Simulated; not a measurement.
**(ZnS)n/(ZnTe)m (001) superlattices, zinc blende type**

Atoms and period relaxed at a fixed in-plane lattice; gaps on the mesh and listed points. Materials are held in the type named, stable or not.

Method: PBE (plane waves to 420 eV, PAW). Scalar-relativistic, without spin–orbit coupling; with elements this heavy it can move edges by tenths of an eV.

```csv
n/m,in-plane lattice,period (Å),PBE gap (eV)
1/1,ZnTe,5.38,0.84
1/3,ZnTe,11.55,0.98
2/2,ZnTe,10.71,1.04
3/1,ZnTe,9.89,0.99
3/3,ZnTe,16.05,1.03
4/4,ZnTe,21.40,0.98
```
